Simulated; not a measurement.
The slab is Si(100) 2x1 dimer surface, one row of 4 dimers, 5 layers, bottom layer H-capped and fixed, every top atom capped by H; cell 7.7 x 15.3 Å; H removed to leave two neighbouring bare sites; about 5 Å thick over its heavy atoms, 24 atoms held; the lower dihydride is canted and the layers over it are shifted sideways by a few tenths of an Å, alike in all states. Level of theory: PBE-D3(BJ) (plane waves to 420 eV, PAW). k mesh 2 x 1 x 1. The slab states were run without spin polarisation. Results hold for this slab, coverage and mesh. Barriers come from a climbing-image nudged elastic band between relaxed ends, or a saddle search from its top (force threshold 0.05 eV/Å), without zero-point or thermal terms. The saddle order is not shown. The relaxed ends are local minima reached from one prepared geometry each. The path starts from an intact H2O molecule already bound through its O to one Si of the bare dimer (Si-O 2.03 Å), so the forward barrier is counted from this adsorbed state, not from free H2O.

Structure at the top of the path for: H2O dissociates at its O-H bond, O on Si and H on Si (intradimer).

```xyz
65
Lattice="7.6672 0.0000 0.0000 0.0000 15.3343 0.0000 0.0000 0.0000 24.0000" Properties=species:S:1:pos:R:3 pbc="T T T"
Si     1.6689     0.6395     7.6031
Si     1.6529     4.4709     7.6109
Si     4.0717     0.6419     7.6053
Si     4.0567     4.4609     7.6221
Si     1.0588     2.5550     6.3844
Si     1.0543     6.4079     6.4170
Si     4.6848     2.5577     6.3866
Si     4.7076     6.3510     6.3845
Si     2.8726     2.4684     4.9003
Si     2.8615     6.2936     4.9194
Si     6.7064     2.5373     5.1374
Si     6.7250     6.3618     5.1362
Si     2.8759     0.5379     3.5854
Si     2.8753     4.3726     3.5830
Si     6.7068     0.6249     3.7393
Si     6.7102     4.4546     3.7353
Si     0.9584     0.9584     2.3772
Si     0.9584     4.7920     2.3772
Si     4.7920     0.9584     2.3772
Si     4.7920     4.7920     2.3772
H      0.8381     0.3886     1.0000
H      0.9544     2.4446     2.1757
H      0.8380     4.2223     1.0000
H      0.9541     6.2783     2.1764
H      4.9120     0.3885     1.0001
H      4.7962     2.4446     2.1760
H      4.9121     4.2222     1.0000
H      4.7968     6.2783     2.1766
H      4.6115     0.6267     9.0073
H      1.1285     0.6230     9.0048
H      1.1250     4.4348     9.0170
H      4.6058     4.4460     9.0195
Si     1.5624     8.3046     7.7246
Si     1.6479    12.1363     7.6011
Si     3.9180     8.3117     7.3748
Si     4.0512    12.1472     7.6052
Si     1.0525    10.1956     6.4100
Si     1.0595    14.0581     6.3832
Si     4.6993    10.2607     6.3594
Si     4.6876    14.0593     6.3890
Si     2.8511    10.1398     4.9079
Si     2.8744    13.9631     4.9000
Si     6.7236    10.2111     5.1289
Si     6.7074    14.0368     5.1359
Si     2.8742     8.2034     3.5955
Si     2.8753    12.0374     3.5775
Si     6.7071     8.2893     3.7408
Si     6.7098    12.1271     3.7343
Si     0.9584     8.6256     2.3772
Si     0.9584    12.4591     2.3772
Si     4.7920     8.6256     2.3772
Si     4.7920    12.4591     2.3772
H      0.8381     8.0558     1.0000
H      0.9544    10.1118     2.1757
H      0.8380    11.8894     1.0000
H      0.9541    13.9454     2.1764
H      4.9120     8.0557     1.0001
H      4.7962    10.1118     2.1760
H      4.9121    11.8894     1.0000
H      4.7968    13.9454     2.1766
H      1.1306    12.1375     9.0128
H      4.5964    12.1003     9.0090
O      4.0537     8.3245     9.2239
H      2.7992     8.3688     9.1914
H      4.4152     9.1539     9.5939
```

```
Item                                                                      Value
-----------------------------------------------  ------------------------------
Forward barrier                                                         0.23 eV
Backward barrier                                                        1.94 eV
Path length                                                              3.14 Å
Band iterations                                                              14
Movable images                                                                5
Barrier without the D3 term at these geometries                         0.22 eV
Cost of this run                                 around 80 core-minutes (rough)
```
